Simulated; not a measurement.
H on several surfaces, at the site that PBE finds strongest, against ½ H2(g): adsorption energy (eV) by functional, in the program (plane waves, PAW). All structures are PBE's; the other columns are single points with references at the same level. No spin-orbit coupling, Hubbard U or dispersion. The rows are a random draw from the class, without slabs that broke up and higher cuts of a face. Sites are those where H ends after relaxation.

Host crystal: hexagonal WC, a metal or without a clear band gap (PBE).

```tsv
system	PBE (eV)	r2SCAN (eV)
hexagonal WC (0001) (cut with W on top), hollow W-W-W, 30 Å² an adsorbate	-0.89	-0.99
fcc Cu (111), hollow Cu-Cu-Cu over Cu at depth 4.1 Å, 23 Å² an adsorbate	-0.14	-0.23
fcc Rh (111), hollow Rh-Rh-Rh over Rh at depth 4.4 Å, 25 Å² an adsorbate	-0.55	?
fcc Al (111), top Al, 28 Å² an adsorbate	0.21	0.21
graphene basal plane, top C, 47 Å² an adsorbate	1.47	1.39
fcc Ag (111), hollow Ag-Ag-Ag, 30 Å² an adsorbate	0.25	0.21
```

Q: Fit a straight line y = a·x + b by least squares to the 5 complete rows (x: PBE (eV); y: r2SCAN (eV)).

A: the means are x̄ = 0.1800 and ȳ = 0.1180; Σ(x − x̄)² = 2.9172 and Σ(x − x̄)(y − ȳ) = 2.9470, so a = 1.010 and b = ȳ − a·x̄ = -0.064. The largest residual is 0.062.

Q: What does the line predict for the withheld row, fcc Rh (111), hollow Rh-Rh-Rh over Rh at depth 4.4 Å, 25 Å² an adsorbate, and what did the calculation give?

A: the line gives -0.62; the calculation gave -0.61, a miss of 0.01, of the size of the fitted rows' scatter and rounding.

The program is a code for electronic structure.
